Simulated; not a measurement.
Structures of equal composition on the (111) surface of fcc Pt: a pseudomorphic layer of Fe in the host's stacking; a pseudomorphic layer of Fe in the other hollow. The slabs share one bottom face, and each structure is named by its start. These are constructed structures in small cells; real faces may alloy, dewet or reconstruct in larger ones, and not all known structures of the face are among them. Slabs of six Pt planes under the Fe layer, Fermi-Dirac smearing of 0.1 eV. Bottom of the slabs: a bare face, its two planes held. Relaxed from the named starts with such symmetry as they have, on meshes of like density; energies extrapolated to zero smearing; no spin-orbit coupling, no U. Spin-polarised runs, if any, are marked in brackets, and their order is one that fits the cell; the others ran without spin.

Level of theory: PBE (plane waves to 420 eV, PAW).

Order them by energy per 1x1 cell (lowest first) at the level PBE.

a pseudomorphic layer of Fe in the host's stacking (0.000 eV [spin, 3.3 μB a cell]), a pseudomorphic layer of Fe in the other hollow (0.020 eV [spin, 3.5 μB a cell])
